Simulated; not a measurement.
Consider this model of amorphous hafnia (Hf$_{27}$O$_{54}$).

```
HfO2
1.0
   10.27317    -0.07596     0.10939
   -0.07596    10.01934     0.19987
    0.10939     0.19987    10.54061
Hf O
27 54
Cartesian
  6.41669   1.66055   4.09247
  0.70098   2.04374   1.06226
  7.72064   7.64999   5.51011
  9.92419   9.55068  10.04063
  0.07977   2.44165   4.17211
  3.13961   0.49079   3.62903
  6.56109   5.61165   3.03514
  2.39655   7.60761   8.58103
  7.14296   0.72779   0.18281
  1.82282   1.33299   6.89176
  2.57332   3.96711   9.17455
  2.78118   6.45805   3.23545
  7.89050   4.07685   5.86778
  6.61020   4.99441   9.56194
  9.47016   2.87673   8.97631
  4.86103   5.93929   6.65867
  1.78081   4.72841   5.97306
  0.93648   8.10122   5.65083
  6.08627   8.26936   9.16999
  4.33641   3.40599   1.41701
  5.43311   2.31368   8.23715
  8.79319   0.56696   6.56570
  9.62183   7.33930   2.56076
  5.64657   8.79981   2.53894
  9.35245   6.62915   8.27538
  3.49502   0.46380  10.43701
  5.04518   9.58607   6.39571
  3.34176   1.80703   8.36567
  2.36333   8.61555   4.26631
  1.90055   2.80297   5.23153
  6.04281   4.64146   1.16539
  1.45190   1.25823   2.88604
  9.95447   3.00053   2.48049
  3.73191   7.69146   6.96838
  9.87237   4.04557   5.34826
  9.58355   8.05489   4.46755
  0.28910   0.68177   5.46927
  6.43194   5.90493   5.15711
  5.08774   9.78749   4.28862
  0.35606   7.84466   9.36866
  4.79445   6.95786   2.73862
  3.38482   4.60905   7.33676
  3.60840   5.55927   5.05685
  1.62651   9.22086   7.36104
  8.76912   4.79035   8.98998
  1.22154   6.99651   2.08032
  4.59867   2.17037   3.01450
  5.73141   1.79326   6.07315
  0.71675   3.60426  10.12229
  1.44703   0.43248  10.51689
  9.18977   1.37112   0.14905
  3.72743   9.68603   1.98904
  3.35193   0.59854   5.69465
  6.09015   8.79243   0.56002
  9.12612   8.74959   1.26924
  2.41253   5.86250   9.54281
  6.88560   0.67448   2.21477
  6.18175   7.80316   6.96011
  3.22769   4.72995   2.26300
  6.83064   3.71952   4.02237
  2.76235   2.40970   0.53301
  6.25045   4.28780   7.47114
  8.41354   1.81514   4.75731
  8.40376   2.52054   7.18265
  8.42126   5.75742   2.47692
  4.72619   3.85948   9.66325
  1.09625   3.40389   7.65992
  9.15279   8.41436   7.01620
  5.25666   6.39761   8.94649
  8.51031   5.96479   6.51447
  0.99576   6.50982   7.16009
  7.14148   7.75817   3.47440
 10.25329   0.96831   8.20636
  3.69540   8.74739   9.68569
  5.62659   0.14321   8.05002
  7.24354   2.71359   9.52193
  5.28781   1.44707  10.33545
  7.93605   9.78282   9.30306
  1.25780   6.25066   4.66642
  7.16516   9.70293   5.71180
  7.65068   6.96567   9.43419
```

Methods: PBE, scalar-relativistic without spin-orbit coupling; r2SCAN, scalar-relativistic without spin-orbit coupling; HSE06, scalar-relativistic without spin-orbit coupling. Neutral PBE cell, which sets geometry, pressure and energy: sampling: a 2×2×2 Γ-centred mesh; Fermi-Dirac width 0.02 eV; no spin polarisation. Exact exchange is cut at the faces of this 10 Å cell, which leaves hybrid gaps a finite-size error.

A CHGNet melt-quench gave the starting glass, which DFT then relaxed. O atoms were pushed apart during the dynamics, to hinder bonds among them. The hot cell started wider than the set density and was brought back towards it in steps. It is the lowest in DFT energy of 4 quenches. It is a model cell: composition and starting density were chosen by hand, and all elements were melted together. No dispersion term was used. The quench was far faster than any real one, so the model tends to hold more defects than a real film. One small periodic cell is one sample of the glass; other quenches scatter about these values. The volume was held where the preparation left it and the shape relaxed. Cycles of charging lowered its energy after that relaxation.

Problem. Give the pressure, the energy against reference phases and the spacing of the highest filled and lowest empty levels.

Solution. 
```yaml
Pressure on a 2×2×2 Γ-centred mesh: -3.63 GPa
Largest force and stress component on that mesh (the relaxation ran on the zone centre alone): 0.05 eV/Å and 4.7 GPa
Energy relative to HfO2 (P2_1/c) (lowest mix at this level among the phases computed, not always the ambient ones): 168 meV/atom
Level gap on a 2×2×2 Γ-centred mesh (PBE): 3.60 eV
Level gap at the zone centre (PBE): 3.65 eV
Level gap at the zone centre (r2SCAN): 4.11 eV
Level gap at the zone centre (HSE06): 5.25 eV
Distance between the nearest levels spread over more than a fifth of the atoms or a third of the atoms of their main element (six at least) (PBE, zone centre): 4.02 eV
```

Problem. At PBE and the zone centre, how localised are the states just below and above the Fermi level (participation number: the atoms over which a state spreads)?

Solution. The highest filled state is spread over 4.8 atoms' worth, largest on O44, with weights by element (charge in smoothed Voronoi cells) O 0.95, Hf 0.05. The lowest empty state is spread over 13.6 atoms' worth, largest on Hf21, with weights by element (charge in smoothed Voronoi cells) Hf 0.62, O 0.38.

At PBE the levels at the filled edge of the gap are localised (band-tail or defect states), and the nearest spread-out levels lie 4.0 eV apart at the zone centre.

Cut-offs for bonds: Hf-Hf 3.34 Å, Hf-O 2.86 Å, O-O 1.58 Å. Two cations that share two anions don't count as bonded, nor two that share one unless they lie closer than Hf-Hf 3.25 Å.

Added carriers, by PBE, scalar-relativistic without spin-orbit coupling on the zone centre alone. Charged cells keep the cell fixed and stand in a uniform background, with no image correction, at a width of 0.01 eV; where the count is odd the moment is locked at 1 μB, unless the neutral cell bore moments. Each starts from the undistorted neutral geometry alone. PBE's self-interaction favours spread-out carriers, so it can miss traps that a hybrid finds.

Problem. What happens at PBE when the cell takes an extra electron and the atoms relax?

Solution. Relaxation lowers the charged cell by 0.36 eV. The largest moves are O48 0.32 Å, Hf27 0.27 Å, O58 0.23 Å, O75 0.13 Å. The level that holds the added charge spreads over 9.6 atoms' worth, most on Hf27 (weight 0.26): a partly localised carrier. Bonds broken: Hf20-O77, Hf27-O48. Bonds formed: Hf13-O48. Made neutral again at that geometry, the cell lies +0.74 eV from the neutral start.

Problem. What happens at PBE when the cell takes a hole and the atoms relax?

Solution. Relaxation lowers the charged cell by 0.22 eV. The largest moves are Hf10 0.11 Å, O40 0.11 Å, Hf8 0.10 Å, Hf18 0.10 Å. The level that was emptied spreads over 3.6 atoms' worth, most on O44 (weight 0.50): a localised (trapped) carrier, which neighbours of that atom can share. No bond crosses its cut-off with a change of over 0.15 Å (metal-metal contacts aside). Made neutral again at that geometry, the cell lies +0.57 eV from the neutral start.
